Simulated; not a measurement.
Base system: SrVO3 in the cubic perovskite structure (space group Pm-3m, No. 221; a = 3.858 Å). Axes: x, y, z lie along the cube axes.

Calculations: DFT with PBE, PAW potentials and a 420 eV plane-wave cutoff, spin-orbit coupling left out, earlier PAW set.

For the base:

| Quantity | Value |
|---|---|
| Pressure | 0.0 GPa |

Now apply this change: the cell is stretched by 5.14 % along z with no lateral relaxation, atoms relaxed at fixed cell.

Q: How does this affect the energy relative to the base?

A: The energy increases by 25 meV/atom.

Q: Predict the new pressure.

A: The pressure (mean of the normal stresses, compression positive) goes from zero to -7.5 GPa.

Without a gap, meshes like the base's 12×12×12 leave anisotropic stresses uncertain by several tenths of a GPa, and small strain energies with them. The cells carry an imposed strain or load. Stability against distortions was not tested. Starting moments died away, wholly or in part, for the base; another magnetic solution may exist. No Hubbard U is applied, and correlation can decide whether such a compound is a metal. The final runs are not spin-polarised. An odd electron count without spin: SrVO3.
